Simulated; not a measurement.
Al on the Nb site in ferroelectric LiNbO3 (start: the Nb site; 120-site cell, 2×2×2 Γ-centred sampling). Level of theory: PBE, PAW (plane waves to 420 eV). Total energies of the localised charge states, counted from that of charge +1, and their image corrections (point charge with alignment); the host's valence-band maximum lies at 6.930 eV on the cells' energy zero and its gap is 3.53 eV.

| charge | moment (μB) | E − E(first) (eV) | correction (eV) |
|---|---|---|---|
| +1 | 3.0 | 0.000 | -0.152 |
| 0 | 2.0 | 6.991 | 0.000 |
| −1 | 1.0 | 14.125 | 0.195 |
| −2 | not spin-polarised | 21.220 | 0.412 |

Problem. Derive the transition levels above the valence-band maximum and say which of them are thermodynamic.

Solution. A level is the Fermi energy at which two charges have equal formation energy: ε(q/q′) = [E(q′) + corr(q′) − E(q) − corr(q)] / (q − q′) − E_VBM.
ε(+1/0) = [(6.991 + 0.000) − (0.000 + -0.152)] / 1 − 6.930 = 0.21 eV
ε(0/−1) = [(14.125 + 0.195) − (6.991 + 0.000)] / 1 − 6.930 = 0.40 eV
ε(−1/−2) = [(21.220 + 0.412) − (14.125 + 0.195)] / 1 − 6.930 = 0.38 eV
Charge −1 lies above the lower envelope where its neighbours cross, so the level that counts is ε(0/−2) = [(21.220 + 0.412) − (6.991 + 0.000)] / 2 − 6.930 = 0.39 eV.
Thermodynamic levels at least 0.1 eV inside the gap: (+1/0) at 0.21 eV; (0/−2) at 0.39 eV. They hold to tenths of an eV in this cell. Charges with a result: +1, 0, −1, −2. Others weren't obtained, and one of them could lie lower, also by skipping a charge. Adjacent levels lie within 0.1 eV of each other, so whether the charge between them is stable isn't decided. Flagged in the runs: a host whose relaxation on this sampling wasn't shown to rest, a strain field that reaches the edge of the cell.
